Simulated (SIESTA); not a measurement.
# Short convergence ladders for Sn2Ir (I4mm, 3 atoms in the cell)

```yaml
crystal:
  lattice:
    - [0.00000, 3.19308, 3.19308]
    - [3.19308, 0.00000, 3.19308]
    - [3.19308, 3.19308, 0.00000]
  atoms:
    - { symbol: Sn, position: [0.75000, 0.75000, 0.75000] }
    - { symbol: Sn, position: [0.25000, 0.25000, 0.25000] }
    - { symbol: Ir, position: [0.00783, 0.00783, 0.99217] }
```

Base method: LDA PW92, numerical atomic orbitals TZP, PseudoDojo LDA standard norm-conserving potentials (rewritten from UPF to PSML) in SIESTA 5.4.2.

Base settings: XC.functional = LDA; XC.authors = PW92; potentials = PseudoDojo LDA standard; PAO.BasisSize = TZP; PAO.EnergyShift = 0.005 Ry; MeshCutoff = 400 Ry; kgrid.MonkhorstPack = 4 4 4; OccupationFunction = MP; OccupationMPOrder = 0; ElectronicTemperature = 1160.45 K.

Core times come from one kind of shared machine, to one figure; runs under 30 s give none.

**The k-point mesh**

The second cell is the first with its lattice scaled by 0.98.

Only quantities that move along the ladder and can be compared are tabulated.

```csv
kgrid.MonkhorstPack,free energy less the last step's (meV/atom),energy of the compressed cell less the first (meV/atom),pressure (GPa),largest difference of a force vector from the last step's (eV/Å),core time / last (rough)
2 2 2,145.51,-22.14,-7.01,0.119,0.4
4 4 4,30.49,-1.07,-3.17,0.027,0.6
5 5 5,3.72,7.70,-3.25,0.005,0.5
6 6 6,0.17,5.52,-3.27,0.014,0.5
8 8 8,5.29,5.92,-3.25,0.004,0.8
10 10 10,0.00,5.81,-3.37,0.000,1
```

Coarsest kgrid.MonkhorstPack that holds the free energy within 2 meV/atom: not settled: the last two steps still differ by 5.3 meV/atom, over half the tolerance, so the ladder does not show it.

Coarsest kgrid.MonkhorstPack that holds the pressure within 0.5 GPa of the last step, with all finer ones: 4 4 4; the step before is off by 3.6 GPa.

Coarsest kgrid.MonkhorstPack that holds the energy of the compressed cell less the first within 0.5 meV/atom of the last step, with all finer ones: 6 6 6; the step before is off by 1.9 meV/atom.

**The k-point mesh at a smearing width of 0.02 eV**

In this ladder: ElectronicTemperature = 232.09 K.

Only quantities that move along the ladder and can be compared are tabulated.

```csv
kgrid.MonkhorstPack,free energy less the last step's (meV/atom),pressure (GPa),largest difference of a force vector from the last step's (eV/Å),core time / last (rough)
3 3 3,58.07,-2.70,0.051,0.3
5 5 5,4.08,-3.23,0.005,0.4
7 7 7,0.33,-3.63,0.006,0.5
10 10 10,0.00,-3.43,0.000,1
```

Coarsest kgrid.MonkhorstPack that holds the free energy within 1 meV/atom: not settled. 7 7 7 lies within 0.33 meV/atom of the last step, but this may be chance: at the wider smearing above, 8 8 8 still differs from 10 10 10 by 5.3 meV/atom, and no mesh between 7 7 7 and 10 10 10 was run here.

Coarsest kgrid.MonkhorstPack that holds the forces within 0.02 eV/Å of the last step, with all finer ones: 5 5 5, at about 0.4 of the last step's time; the step before is off by 0.051 eV/Å.

Coarsest kgrid.MonkhorstPack that holds the pressure within 0.5 GPa of the last step, with all finer ones: 5 5 5, at about 0.4 of the last step's time; the step before is off by 0.74 GPa.

On the base run: the starting cell comes from a database of computed structures (which also holds hypothetical and non-ambient phases and stackings), without a prior relaxation at this level. Its lattice was rescaled by up to half a per cent. One atom was moved a little off its site on purpose. Spin polarisation is off. Values carry the incompleteness of an atom-centred basis. In the base run, with a pressure of about -3 GPa the cell is away from its equilibrium volume at this level. Without a gap this mesh is coarse (it stands for a supercell whose shortest vector is 18 Å).
